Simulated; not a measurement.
Take TlCl in the CsCl type structure (space group Pm-3m, No. 221; a = 3.900 Å) as the base. Axes: x, y, z lie along the cube axes.

Computed with PBE (plane waves to 420 eV, PAW, without spin-orbit coupling).

For the base:

The pressure is 0.00 GPa and the valley order is X along ⟨100⟩ 2.20 eV; R along ⟨111⟩ 2.72 eV.

Modification: the cell is stretched by 2.00 % along z with no lateral relaxation, atoms relaxed at fixed cell.

Task: What happens to the pressure and valley order?

Result: The pressure (mean of the normal stresses, compression positive) goes from zero to -0.42 GPa; the valley order (the lowest conduction-band minima on the path, energy above the VBM, named in the base's zone) changes from X along ⟨100⟩ 2.20 eV; R along ⟨111⟩ 2.72 eV to X along [010] 2.18 eV; X along [001] 2.30 eV; R along [111] 2.71 eV.

Spin-orbit coupling, missing from the scalar runs, can matter with Tl. The levels and masses belong to the bands next to the band gap. The cells carry an imposed strain or load. Whether these cells are dynamically stable was not tested.

The program is a quantum-chemistry and plane-wave code.
